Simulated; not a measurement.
Time series of an NVE run of TiN (rock salt; ideal stoichiometry), cell Ti32N32, with the crystal as the starting point [in the run: it stayed crystalline; density 5.30 g/cm³]. Level of theory: PBE (plane waves, PAW). Free energies are counted from the first row's. The run used a single k-point. On its last frame a denser k-mesh moved the forces by 0.137 eV/Å rms, the static pressure by -0.19 GPa and the free energy by -3 meV/atom, which is about how far such values are converged.

| t (fs) | F − F0 (eV) | E_kin (eV) | P (GPa) |
|---|---|---|---|
| 0.0 | 0.000 | 2.391 | -0.18 |
| 108.0 | -0.211 | 2.601 | -0.32 |
| 216.0 | 0.004 | 2.387 | -0.29 |
| 324.0 | 0.028 | 2.362 | -0.19 |
| 432.0 | 0.242 | 2.149 | -0.04 |
| 540.0 | -0.049 | 2.440 | -0.37 |
| 648.0 | -0.090 | 2.479 | -0.10 |
| 756.0 | 0.010 | 2.381 | 0.14 |
| 864.0 | -0.220 | 2.610 | -0.23 |
| 972.0 | -0.004 | 2.394 | -0.13 |
| 1080.0 | 0.056 | 2.335 | 0.06 |
| 1188.0 | -0.015 | 2.406 | -0.21 |
| 1296.0 | -0.104 | 2.495 | -0.03 |
| 1404.0 | 0.113 | 2.278 | -0.05 |
| 1512.0 | -0.236 | 2.626 | -0.21 |
| 1620.0 | -0.118 | 2.507 | -0.05 |
| 1728.0 | -0.019 | 2.409 | -0.09 |
| 1836.0 | 0.168 | 2.224 | -0.08 |
| 1944.0 | -0.293 | 2.683 | -0.40 |
| 2052.0 | -0.179 | 2.569 | -0.24 |
| 2160.0 | -0.125 | 2.515 | 0.00 |
| 2268.0 | -0.136 | 2.526 | -0.03 |
| 2376.0 | -0.172 | 2.563 | -0.18 |
| 2484.0 | -0.167 | 2.557 | -0.28 |
| 2592.0 | 0.003 | 2.388 | -0.25 |
| 2700.0 | 0.282 | 2.109 | 0.07 |
| 2808.0 | -0.100 | 2.490 | -0.06 |
| 2916.0 | 0.015 | 2.375 | 0.05 |
| 3024.0 | -0.135 | 2.525 | -0.27 |
| 3132.0 | -0.215 | 2.605 | -0.13 |
| 3240.0 | 0.146 | 2.245 | -0.07 |
| 3348.0 | 0.112 | 2.279 | 0.14 |
| 3456.0 | 0.153 | 2.238 | 0.25 |
| 3564.0 | -0.055 | 2.446 | 0.05 |
| 3672.0 | 0.304 | 2.088 | 0.05 |
| 3780.0 | -0.211 | 2.600 | -0.15 |
| 3888.0 | -0.348 | 2.737 | -0.35 |
| 3996.0 | 0.149 | 2.242 | -0.01 |
| 4104.0 | 0.080 | 2.311 | -0.01 |
| 4212.0 | -0.250 | 2.639 | -0.45 |
| 4320.0 | 0.032 | 2.359 | 0.01 |
| 4428.0 | 0.266 | 2.126 | 0.07 |
| 4536.0 | -0.148 | 2.537 | -0.25 |
| 4644.0 | 0.003 | 2.388 | -0.41 |
| 4752.0 | -0.171 | 2.561 | -0.24 |
| 4860.0 | -0.305 | 2.694 | -0.50 |
| 4968.0 | 0.090 | 2.301 | -0.17 |
| 5076.0 | 0.178 | 2.212 | 0.02 |
| 5184.0 | 0.034 | 2.356 | -0.05 |
| 5292.0 | 0.264 | 2.127 | 0.12 |
| 5400.0 | -0.270 | 2.658 | -0.10 |
| 5508.0 | 0.238 | 2.154 | 0.11 |
| 5616.0 | -0.082 | 2.471 | -0.23 |
| 5724.0 | 0.057 | 2.332 | -0.04 |
| 5832.0 | -0.078 | 2.468 | 0.04 |
| 5940.0 | 0.038 | 2.352 | -0.10 |
| 6048.0 | -0.286 | 2.675 | -0.52 |
| 6156.0 | 0.084 | 2.307 | -0.28 |
| 6264.0 | 0.054 | 2.336 | -0.07 |
| 6372.0 | 0.054 | 2.336 | 0.01 |
| 6480.0 | -0.004 | 2.394 | -0.04 |
| 6588.0 | 0.176 | 2.216 | -0.19 |
| 6696.0 | -0.162 | 2.551 | -0.47 |
| 6804.0 | -0.113 | 2.503 | -0.51 |
| 6912.0 | 0.128 | 2.262 | 0.07 |
| 7020.0 | 0.302 | 2.089 | 0.10 |
| 7128.0 | -0.120 | 2.509 | -0.23 |
| 7236.0 | 0.047 | 2.343 | 0.10 |
| 7344.0 | 0.068 | 2.323 | -0.12 |
| 7452.0 | 0.201 | 2.190 | 0.10 |

**Question.** Estimate the mean temperature and pressure of the run and judge its energy conservation.

**Answer.** With 3N − 3 = 189 degrees of freedom, T = 2⟨E_kin⟩/((3N − 3)k_B) = 295 K over all steps; mean pressure -0.13 ± 0.02 GPa (statistical error only; the k-mesh shift of -0.19 GPa is larger, so the pressure is zero within convergence); F + E_kin drifts by 0.00 meV/atom per ps, negligible against the kinetic energy.
